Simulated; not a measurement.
SrTiO3: uniaxial strain ε_zz = −1.80 %

Start from SrTiO3 in the cubic perovskite structure (space group Pm-3m, No. 221; a = 3.936 Å). Axes: x, y, z lie along the cube axes.

Modification: uniaxial strain ε_zz = −1.80 %, all other strain components held at zero, atoms relaxed at fixed cell.

Computed with PBE/PAW, without spin-orbit coupling. k-mesh 8×8×8 (Γ-centred); smearing 0.05 eV (Fermi–Dirac).

```tsv
quantity	base	changed	shift
volume per atom	12.20 Å³	11.98 Å³	-0.22 Å³
shortest interatomic distance	196.8 pm	193.3 pm	-3.5 pm
energy relative to the base (free energy F)	0 meV/atom	+4.1 meV/atom	+4.1 meV/atom
pressure (mean of the normal stresses, compression positive)	0.01 GPa	3.32 GPa	+3.31 GPa
band gap	1.84 eV	1.85 eV	+0.003 eV
gap character	–	indirect, A → Γ	–
stress (xx, yy, zz, yz, xz, xy; compression positive)	–	(1.86, 1.86, 6.23, 0.00, 0.00, 0.00) GPa	–
```

Stability against distortions was not tested. The final runs are not spin-polarised. Many cubic perovskites are stable only at high temperature; tilts and polar distortions were not tested. k-point labels follow each cell's own Brillouin zone.
